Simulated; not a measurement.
## HfC with two functionals, C → Si

Start from HfC in the rock salt structure (space group Fm-3m, No. 225; a = 4.6515 Å).

(Cell as relaxed with PBE.)

Levels (PAW): PBE (420 eV, no SOC); PBEsol (420 eV, no spin-orbit coupling).

Each level relaxes its own structure.

| base | PBE | PBEsol |
|---|---|---|
| volume per atom | 12.58 Å³ | 12.22 Å³ |
| lattice parameter a | 4.651 Å | 4.607 Å |
| band gap | zero | zero |

It is then changed as follows: every C is replaced by Si, then cell and atoms are relaxed.

| quantity | PBE | PBEsol |
|---|---|---|
| volume per atom | 19.20 Å³ | … |
| band gap | zero | … |

Q: What does PBEsol give?

A: 
- volume per atom, PBEsol: 18.56 Å³
- band gap, PBEsol: zero

PBE's volume per atom lies 0.635 Å³ above PBEsol's (3.4 %); the two agree on the band gap. Neither level is exact; PBEsol is the comparison here, not a measurement.

With Hf present, leaving out spin-orbit coupling can change the band edges. No phonon test of stability was made. As relaxed here, HfSi is a hypothetical phase, not in the database extracts checked. All final runs are without spin polarisation.
